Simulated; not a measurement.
A structure of Sb2Te3 on Bi2Te3 (facing atoms over hollows or bridges; layers strained to one cell) off equilibrium:

```yaml
crystal:
  lattice:
    - [4.35602, 0.00000, 0.00000]
    - [-2.17801, 3.77243, 0.00000]
    - [0.00000, 0.00000, 35.90000]
  atoms:
    - { symbol: Te, position: [0.33333, 0.66667, 0.25070] }
    - { symbol: Bi, position: [0.66667, 0.33333, 0.29805] }
    - { symbol: Te, position: [0.00000, 0.00000, 0.35376] }
    - { symbol: Bi, position: [0.33333, 0.66667, 0.40947] }
    - { symbol: Te, position: [0.66667, 0.33333, 0.45682] }
    - { symbol: Te, position: [0.00000, 0.00000, 0.54318] }
    - { symbol: Sb, position: [0.66667, 0.33333, 0.59053] }
    - { symbol: Te, position: [0.33333, 0.66667, 0.64624] }
    - { symbol: Sb, position: [0.00000, 0.00000, 0.70195] }
    - { symbol: Te, position: [0.66667, 0.33333, 0.74930] }
```

Method: PBE+D3(BJ) (plane waves to 420 eV, PAW). Scalar-relativistic, without spin–orbit coupling. Its k-point mesh 9×9×1, Fermi–Dirac width 0.01 eV. A dipole correction is on.

Task: What forces act on the atoms (eV/Å, in the order given)?

Result: 
| atom | Fx | Fy | Fz |
|---|---|---|---|
| Te1 | 0.000 | 0.000 | -0.250 |
| Bi2 | 0.000 | 0.000 | 0.047 |
| Te3 | 0.000 | 0.000 | 0.011 |
| Bi4 | 0.000 | 0.000 | -0.052 |
| Te5 | 0.000 | 0.000 | 0.385 |
| Te6 | 0.000 | 0.000 | 0.075 |
| Sb7 | 0.000 | 0.000 | 0.063 |
| Te8 | 0.000 | 0.000 | -0.012 |
| Sb9 | 0.000 | 0.000 | -0.042 |
| Te10 | 0.000 | 0.000 | -0.225 |
